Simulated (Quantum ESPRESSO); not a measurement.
## Short convergence ladders for C (P6_3/mmc, 4 atoms in the cell)

```xyz
4
Lattice="1.2337 -2.1368 0.0000 1.2337 2.1368 0.0000 0.0000 0.0000 6.7301" Properties=species:S:1:pos:R:3 pbc="T T T"
C      0.0000     0.0000     1.6825
C      0.0000     0.0000     5.0476
C      1.2337     0.7123     1.6825
C      1.2337    -0.7123     5.0476
```

Base method: PBEsol, GBRV 1.5 ultrasoft (PBESOL) pseudopotentials (plane waves; Quantum ESPRESSO).

Base settings: ecutwfc = 40 Ry; ecutrho = 200 Ry; occupations = smearing; smearing = gaussian; degauss = 0.0073499 Ry; potentials = {C: c_pbesol_v1.2.uspp.F.UPF}; K_POINTS = automatic 15 15 5 0 0 0; conv_thr = 1e-10 Ry; mixing_beta = 0.4.

Core times come from one kind of shared machine, to one figure; runs under 30 s give none.

**Zone-centre phonons against the mesh**

In this ladder: ph.x.tr2_ph = 1e-14; ph.x.fildyn = dyn.G; dynmat.x.fildyn = dyn.G; dynmat.x.asr = crystal.

Frequencies are those of the unrelaxed cell, without the LO-TO term of polar crystals. Negative ones are imaginary.

The crystal is graphite, whose bands meet near the Fermi level at K. In-plane meshes divisible by 3 (here 6 and 9) contain K and the others miss it, so the frequencies jump between the two kinds of mesh. The last two steps both miss K, so their agreement doesn't test meshes that contain it.

Only quantities that move along the ladder and can be compared are tabulated.

| K_POINTS | highest zone-centre frequency (cm⁻¹) | lowest optical frequency (cm⁻¹) | core time / last (rough) |
|---|---|---|---|
| automatic 4 4 2 0 0 0 | 1615.0 | 40.9 | – |
| automatic 5 5 2 0 0 0 | 1618.9 | 47.0 | – |
| automatic 6 6 2 0 0 0 | 1124.7 | -54.1 | 0.07 |
| automatic 8 8 3 0 0 0 | 1588.8 | 42.3 | 0.09 |
| automatic 9 9 3 0 0 0 | 1519.7 | -21.4 | 0.1 |
| automatic 22 22 7 0 0 0 | 1569.1 | 38.5 | 0.7 |
| automatic 28 28 9 0 0 0 | 1568.9 | 37.3 | 1 |

Coarsest K_POINTS that holds the lowest optical frequency within 2 cm⁻¹: not settled: the last two steps still differ by 1.2 cm⁻¹, over half the tolerance, so the ladder does not show it.

Coarsest K_POINTS that holds the highest zone-centre frequency within 5 cm⁻¹ of the last step, with all finer ones: automatic 22 22 7 0 0 0; the step before is off by 49 cm⁻¹.

**The force threshold of a relaxation**

On C (P3m1, 4 atoms in the cell): one atom moved by 0.15 angstrom.

In this ladder: calculation = relax; tprnfor = default; tstress = default.

The mesh stays at the base's, so the ladder's end is converged at best in this setting alone.

Only quantities that move along the ladder and can be compared are tabulated.

| forc_conv_thr | free energy less the last step's (meV/atom) | largest force left (eV/Å) | relaxation steps | core time / last (rough) |
|---|---|---|---|---|
| 0.0078 Ry/bohr | 0.33 | 0.0200 | 3 | 0.3 |
| 0.0039 Ry/bohr | 0.33 | 0.0200 | 3 | 0.4 |
| 0.0019 Ry/bohr | 0.33 | 0.0200 | 3 | 0.3 |
| 0.0012 Ry/bohr | 0.33 | 0.0200 | 3 | 0.4 |
| 0.00078 Ry/bohr | 0.33 | 0.0200 | 3 | 0.4 |
| 0.00039 Ry/bohr | 0.00 | 0.0040 | 12 | 0.7 |
| 0.00019 Ry/bohr | 0.00 | 0.0040 | 12 | 1 |
| 3.9e-05 Ry/bohr | 0.00 | 0.0001 | 14 | 1 |

Coarsest forc_conv_thr that holds the largest force left within 0.01 eV/Å of the last step, with all finer ones: 0.00039 Ry/bohr; the step before is off by 0.020 eV/Å.

Coarsest forc_conv_thr that holds the free energy within 0.05 meV/atom of the last step, with all finer ones: 0.00039 Ry/bohr; the step before is off by 0.33 meV/atom.

Two neighbours can agree and both be off: 0.0078 Ry/bohr and 0.0039 Ry/bohr differ by 0.00 meV/atom in the free energy, yet lie about 0.33 meV/atom from the last step.

On the base run: the starting cell has typed, rounded lattice constants, without a prior relaxation at this level. Its lattice was rescaled by up to half a per cent.
